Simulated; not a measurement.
PBE against r2SCAN: Os, uniaxial stress, 3 GPa compression along x

Take Os in the hcp (Mg type) structure (space group P6_3/mmc, No. 194; a = 2.754 Å, c = 4.348 Å; relaxed with 0.1 eV smearing) as the base. Axes: x lies along a and z along c of the hexagonal cell.

(Cell as relaxed with PBE.)

Levels (PAW, earlier PAW set): PBE (420 eV, scalar-relativistic without spin-orbit coupling); r2SCAN (500 eV, without spin-orbit coupling).

Each level relaxes its own structure.

```csv
base,PBE,r2SCAN
volume per atom,14.28 Å³,14.03 Å³
lattice parameter a,275.4 pm,273.8 pm
band gap,zero,zero
```

One thing is altered: uniaxial stress, 3 GPa compression along x; all other stress components relax to zero.

```json
[
 {"quantity": "secant Young's modulus along x", "PBE": "650 GPa", "r2SCAN": "690 GPa"},
 {"quantity": "shortest interatomic distance", "PBE": "269.2 pm", "r2SCAN": "267.6 pm"}
]
```

PBE's secant Young's modulus along x lies 45.0 GPa below r2SCAN's; PBE's shortest interatomic distance lies 1.67 pm above r2SCAN's (0.6 %). Neither level is exact; r2SCAN is the comparison here, not a measurement.

Load acts through the strain it causes; cell and atoms are relaxed under it. Beyond what the load breaks, stability against distortions was not tested. The final runs are not spin-polarised.
